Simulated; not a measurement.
**Worked example: self-consistent single point of the (001) slab of BiTeBr (cut from a parent of space group no. 156; 3 atoms in the cell) in the unnamed code**

Method of the run: PBE (plane waves, PAW; the unnamed code).

Input:

Unnamed-code input:
```yaml
# BiBrTe
crystal:
  lattice:
    - [4.335919, 0.000000, 0.000000]
    - [-2.167959, 3.755016, 0.000000]
    - [0.000000, 0.000000, 19.594600]
  atoms:
    - { symbol: Bi, position_ang: [0.000000, 0.000000, 9.860101] }
    - { symbol: Te, position_ang: [-0.000002, 2.503345, 11.594595] }
    - { symbol: Br, position_ang: [2.167962, 1.251671, 8.000005] }
kpoints:
  mp_grid: { grid: [9, 9, 1] }
hamiltonian:
  xc: pbe
  pseudopotentials: { kind: paw }
scf:
  occupations: { method: gaussian, width: 0.0147 Ry }
output:
  forces: true
  eigenvalues: true
  stress: true
```

Output, abridged:

```
WARN the atoms were moved onto the symmetric positions of the space group found under crystal.symmetry.tolerance 1.0e-5 (fractional …
WARN basis.ecutwfc = 420 eV, the default
WARN dft: RAYON_NUM_THREADS=1 ignored (pool sized by the plan → 1); use --threads N
Pseudopotentials: kind: paw
Pseudopotential: Bi, paw, valence charge 15
Pseudopotential: Te, paw, valence charge 16
Pseudopotential: Br, paw, valence charge 7
Crystal: 3 atoms, lattice volume = 319.028 Å³
Basis set: ecut = 420 eV, 6287 PW (Γ), exchange–correlation on 60×60×270 points (8 copies of the dense FFT grid, shifted against one another)
Bands: 23, of which v1, the nominal top of the filled ones, is band 19 counted from 1 (18 counted from 0)
Symmetry: 6 space group operations
Space group: P3m1 (ITA 156), of the structure as read, at distance tolerance 6.8e-5 Å
k-points: 12 of 81 (time reversal used)
Initial density: superposition of atomic densities (neutral atoms: chi_scale 0, normalization atom), corrected by the library's trained network
Initial wavefunctions: pseudopotential atomic-orbital guess
Eigensolver: davidson
Functional: x = pbe(κ = 0.804, μ = 0.2195149727645171), c = pbe(β = 0.06672455060314922)
SCF iter   1: F=—  HF=-22161.180463 eV  |F-HF|=—  |Δ(HF+E_count)|=         —  Δρ=8.96e-4  dr2=3.04e-3  ethr=1.77e-3  ⟨swp⟩=7.7  Hψ=1532  notcnv=0
all-band conjugate gradients solve this SCF's bands
preconditioner: auto → Resta (q_TF=auto, 1.914 Å⁻¹)
SCF iter   2: F=—  HF=-22161.182868 eV  |F-HF|=—  |Δ(HF+E_count)|=   2.41e-3  Δρ=4.57e-4  dr2=1.19e-3  ethr=8.01e-6  ⟨swp⟩=3.0  Hψ=623  notcnv=0
SCF iter   3: F=—  HF=-22161.183129 eV  |F-HF|=—  |Δ(HF+E_count)|=   2.60e-4  Δρ=2.43e-4  dr2=1.87e-4  ethr=3.12e-6  ⟨swp⟩=2.4  Hψ=414  notcnv=0
SCF iter   4: F=—  HF=-22161.183361 eV  |F-HF|=—  |Δ(HF+E_count)|=   2.32e-4  Δρ=1.14e-4  dr2=1.59e-4  ethr=4.93e-7  ⟨swp⟩=2.3  Hψ=415  notcnv=0
SCF iter   5: F=—  HF=-22161.183398 eV  |F-HF|=—  |Δ(HF+E_count)|=   3.73e-5  Δρ=7.19e-5  dr2=5.69e-5  ethr=4.19e-7  ⟨swp⟩=1.8  Hψ=303  notcnv=0
SCF iter   6: F=—  HF=-22161.183486 eV  |F-HF|=—  |Δ(HF+E_count)|=   8.78e-5  Δρ=3.22e-5  dr2=8.25e-6  ethr=1.50e-7  ⟨swp⟩=1.2  Hψ=278  notcnv=0
SCF iter   7: F=—  HF=-22161.183486 eV  |F-HF|=—  |Δ(HF+E_count)|=   4.56e-7  Δρ=7.11e-6  dr2=4.01e-7  ethr=2.17e-8  ⟨swp⟩=2.0  Hψ=359  notcnv=0
SCF iter   8: F=-22161.183486 eV  HF=-22161.183486 eV  |F-HF|=7.65e-9  |Δ(HF+E_count)|=   9.34e-8  Δρ=1.20e-6  dr2=8.88e-9  ethr=2.63e-10  ⟨swp⟩=9.0  Hψ=1555  notcnv=0
SCF 1 converged in 8 iterations: F = -22161.183486 eV  dr2 = 8.88e-9
SCF converged after 8 iterations
Free energy (F): -22161.183486 eV
Harris-Foulkes:  -22161.183486 eV  (|F-HF|=7.65e-9)
Internal energy: -22161.183486 eV  (E = F + TS)
E sigma→0 (E₀):  -22161.183486 eV
Fermi energy:    -1.408606 eV
--- Per-component energies (eV) ---
  E_band       = -750.219104
  E_kinetic    = 612.924147
  E_local      = -17942.284830  (includes V_loc(G=0)·N_el)
  E_nonlocal   = 321.616041
  E_hartree    = 8642.817834
  E_xc         = -539.365393
  E_vxc        = -350.681372  (∫ρ·V_xc dr)
  E_paw        = -17571.688871  (= ΣΔE_a)
  E_vpaw       = -677.428170  (= ΣTr[D̂ρ^β])
  E_aug_tail   = -0.000619  (compensation charges beyond the density's cutoff)
  E_ewald      = 4314.798205
  E_smearing   = -0.000000  (= −TS)
  E_closure    = 0.000000  (closes the sum)
  Σ components = -22161.183486   (vs F -22161.183486, Δ=0.00e0)
--- Forces (eV/Å), atoms counted from 1 ---
  atom   1  Bi     0.00000000     0.00000000    -0.23100993
  atom   2  Te     0.00000000     0.00000000     0.10869824
  atom   3  Br    -0.00000000     0.00000000     0.12231044
  max |Σ_I F_I| component: 1.25e-6 eV/Å
--- Stress (GPa, compression-positive) ---
        0.032109      -0.000000       0.000000
        0.000000       0.032109       0.000000
        0.000000       0.000000      -0.021454
  P = ⅓ Tr σ = 0.0143 GPa (0.143 kbar)
  The stress holds the Pulay correction. Without it, at fixed plane waves, as pw.x and ABINIT print it: P = 0.0070 GPa
--- Band table (eV; the first three rows and the last of 12) ---
  k-point 0: bands = ["-37.8498", "-37.8498", "-37.8292", "-37.8292", "-37.8202", "-24.5850", "-24.5850", "-24.5769", "-24.5714", "-24.5714", "-16.1303", "-13.7902", "-10.1649", "-3.8318", "-3.6186", "-3.6186", "-2.5908", "-2.5041", "-2.5041", [...]
  k-point 1: bands = ["-37.8498", "-37.8496", "-37.8293", "-37.8293", "-37.8202", "-24.5857", "-24.5832", "-24.5759", "-24.5726", "-24.5716", "-16.0920", "-13.7103", "-10.2443", "-4.1251", "-3.7902", "-3.7413", "-3.0808", "-2.5869", "-2.2804", [...]
  k-point 2: bands = ["-37.8497", "-37.8492", "-37.8294", "-37.8293", "-37.8199", "-24.5882", "-24.5789", "-24.5755", "-24.5728", "-24.5719", "-15.9925", "-13.4771", "-10.4956", "-4.8459", "-4.1515", "-4.0264", "-3.3069", "-2.7517", "-2.3764", [...]
  k-point 11: bands = ["-37.8490", "-37.8489", "-37.8295", "-37.8295", "-37.8194", "-24.5863", "-24.5820", "-24.5740", "-24.5735", "-24.5678", "-15.7436", "-12.2255", "-11.8662", "-5.5592", "-5.1530", "-5.1082", "-3.4605", "-3.1499", "-2.6688", [...]
```

The run converged in 8 iterations.

The starting cell comes from a database of computed structures (which also holds hypothetical and non-ambient phases and stackings), without a prior relaxation at this level. The slab is cut from that crystal, and its faces are unrelaxed. Its lattice was rescaled in the plane by a random factor within 2.5 % of one. Spin-orbit coupling is off. Spin polarisation is off, though cut faces can carry moments; a gap of a slab can lie between surface states. The two faces of this cut differ, and no dipole correction was used.
